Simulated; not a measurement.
## FeRh: pressure series

Base system: FeRh in the CsCl type structure (space group Pm-3m, No. 221; a = 2.9655 Å; ferromagnetic).

Cell and atoms are relaxed at each pressure.

All numbers come from PBEsol, without spin-orbit coupling.

| P (GPa) | V (Å³/atom) |
|---|---|
| -2.00 | 13.159 |
| -1.00 | 13.099 |
| 0.30 | 13.022 |
| 0.70 | 12.999 |
| 1.50 | 12.953 |
| 3.00 | 12.870 |
| 4.99 | 12.764 |
| 7.49 | 12.637 |
| 9.99 | 12.516 |

Task: Fit a third-order Birch–Murnaghan equation of state.

Result: Least squares on P(V) = (3B₀/2)[(V₀/V)^(7/3) − (V₀/V)^(5/3)]·[1 + (3/4)(B₀′ − 4)((V₀/V)^(2/3) − 1)] gives V₀ = 13.04 Å³/atom, B₀ = 224 GPa and B₀′ = 4.2.

The magnetic state is the one reached from the starting moments; the real material's order can differ, and small cells can't hold many antiferromagnetic ones. Load acts through the strain it causes; cell and atoms are relaxed under it. Whether these cells are dynamically stable was not tested. No other phases were tried under pressure.
